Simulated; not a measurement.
Take ZrS2 in the CdI2 type structure (space group P-3m1, No. 164; a = 3.674 Å, c = 5.860 Å; layered, stacked along the Cartesian z axis) as the base. Axes: x lies along a and z along c of the hexagonal cell.

Computed with Kohn–Sham DFT with the r2SCAN+rVV10 functional, run with PAW and 500 eV plane waves, scalar-relativistic without spin-orbit coupling.

Base values:

| Item | Value |
|---|---|
| Pressure | 0.01 GPa |
| Shortest interatomic distance | 2.565 Å |

It is then changed as follows: uniaxial strain ε_yy = −0.49 %, all other strain components held at zero; the atoms relax in the strained cell.

### Question
Predict the new pressure and shortest interatomic distance.

### Answer
The pressure (mean of the normal stresses, compression positive) goes up by 0.29 GPa (0.01 GPa → 0.30 GPa); the shortest interatomic distance drops by 0.0047 Å, from 2.565 Å to 2.561 Å.

Whether these cells are dynamically stable was not tested.
